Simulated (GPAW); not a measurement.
Troubleshooting GPAW: a failed run on SnP₂O₇ (P-1, 20 atoms in the cell). The aim is a self-consistent single point with DFT LDA (Perdew-Wang 92), plane waves, GPAW PAW datasets LDA (gpaw-data 1.0.1).

Input as run:

```python
from ase import Atoms
from ase.units import GPa
from gpaw import GPAW

atoms = Atoms(['Sn', 'Sn', 'P', 'P', 'P', 'P', 'O', 'O', 'O', 'O', 'O', 'O', 'O', 'O', 'O', 'O', 'O', 'O', 'O', 'O'],
              cell=[[6.473330, 0.000000, 0.000000],
                    [0.583155, 6.510003, 0.000000],
                    [2.860676, -0.058034, 6.423292]],
              scaled_positions=[[0.094530, 0.657120, 0.784430],
                                [0.905470, 0.342880, 0.215570],
                                [0.339300, 0.387010, 0.349880],
                                [0.660700, 0.612990, 0.650120],
                                [0.227130, 0.136310, 0.753330],
                                [0.772870, 0.863690, 0.246670],
                                [0.408370, 0.607440, 0.789550],
                                [0.591630, 0.392560, 0.210450],
                                [0.585920, 0.910930, 0.181370],
                                [0.414080, 0.089070, 0.818630],
                                [0.929800, 0.033650, 0.237640],
                                [0.070200, 0.966350, 0.762360],
                                [0.309780, 0.207970, 0.513780],
                                [0.690220, 0.792030, 0.486220],
                                [0.221880, 0.340490, 0.209550],
                                [0.778120, 0.659510, 0.790450],
                                [0.052250, 0.331810, 0.879600],
                                [0.947750, 0.668190, 0.120400],
                                [0.235060, 0.588520, 0.473900],
                                [0.764940, 0.411480, 0.526100]],
              pbc=True)

calc = GPAW(mode={'name': 'pw', 'ecut': 30},
            xc='LDA',
            kpts={'size': (3, 2, 2), 'gamma': True},
            occupations={'name': 'fixed-uniform'},
            nbands=-6,
            convergence={'density': 1e-05, 'energy': 1e-05, 'bands': -4},
            symmetry={'symmorphic': False, 'tolerance': 0.0005},
            maxiter=120)

atoms.calc = calc

energy = atoms.get_potential_energy()
print('Energy (eV):', round(energy, 6))
forces = atoms.get_forces()
print('Forces (eV/Ang):')
print(forces.round(5))
stress = atoms.get_stress()
print('Stress (GPa, Voigt):', (stress / GPa).round(4))
```

Log, with long lists cut:

```
Input parameters:
  convergence: {bands: -4,
                density: 1e-05,
                energy: 1e-05}
  kpts: {gamma: True,
         size: (3, 2, 2)}
  maxiter: 120
  mode: {ecut: 30,
         name: pw}
  nbands: -6
  occupations: {name: fixed-uniform}
  symmetry: {symmorphic: False,
             tolerance: 0.0005}

species:
  Sn:
    name: Tin
   [... lines left out ...]

Occupation numbers: # Uniform distribution of occupation numbers

Eigensolver

Densities:
  Coarse grid: 9*9*9 grid
  Fine grid: 18*18*18 grid
  Total Charge: 0.000000

Density mixing:
  Method: separate
  Backend: pulay
  Linear mixing parameter: 0.05
  old densities: 5
  Damping of long wavelength oscillations: 50

Hamiltonian:
  XC and Coulomb potentials evaluated on a 18*18*18 grid
  External potential:
    NoExternalPotential

Number of atoms: 20
Number of atomic orbitals: 90
Number of bands in calculation: 72
Number of valence electrons: 132
Bands to converge: 68

Density initialized from atomic densities
  72 bands from LCAO basis set

Atomic positions and initial magnetic moments

Positions:
   0 Sn     3.239127    4.232330    5.038623    ( 0.0000,  0.0000,  0.0000)
   1 Sn     6.678034    2.219639    1.384669    ( 0.0000,  0.0000,  0.0000)
   2 P      3.422981    2.499131    2.247381    ( 0.0000,  0.0000,  0.0000)
   3 P      6.494180    3.952838    4.175911    ( 0.0000,  0.0000,  0.0000)
   4 P      3.704810    0.843660    4.838859    ( 0.0000,  0.0000,  0.0000)
   [... 15 lines left out ...]

Unit cell:
           periodic     x           y           z      points  spacing
  1. axis:    yes    6.473330    0.000000    0.000000     9     0.6547
  2. axis:    yes    0.583155    6.510003    0.000000     9     0.7233
  3. axis:    yes    2.860676   -0.058034    6.423292     9     0.7137

  Lengths:   6.473330   6.536070   7.031751
  Angles:   88.391099  65.994600  84.881204

Effective grid spacing dv^(1/3) = 0.7188

Traceback (most recent call last):
   [... frames left out ...]
numpy.linalg.LinAlgError: The leading minor of order 101 of B is not positive definite. The factorization of B could not be completed and no eigenvalues or eigenvectors were computed.

The above exception was the direct cause of the following exception:

Traceback (most recent call last):
   [... frames left out ...]
ValueError: Too few plane waves or grid points
```

Question: From the messages shown, name the fault and mend the input.

Answer: The fault is the plane-wave cutoff: GPAW reads `ecut` in eV, and 30 eV leaves too few plane waves for the 72 bands. Such a number often comes from a cutoff meant in hartree or rydberg. To fix it, give a sufficient cutoff in eV. The program stopped with an error.

An input that runs soundly differs in these lines (not the only fix; some lines may just follow from the change or write a value another way):
```diff
-calc = GPAW(mode={'name': 'pw', 'ecut': 30},
+calc = GPAW(mode={'name': 'pw', 'ecut': 900},
```

With that input, the run converged in 29 iterations: free energy E − TS (from the program's reference atoms) -155.8405 eV; top of the valence band (on the code's own zero) 1.76 eV; gap on the k-point mesh 2.06 eV; largest force (vector length) 0.608 eV/Å (DFT LDA (Perdew-Wang 92), plane waves, GPAW PAW datasets LDA (gpaw-data 1.0.1)).

On the sound input: the starting cell comes from a database of computed structures (which also holds hypothetical and non-ambient phases and stackings), without a prior relaxation at this level.
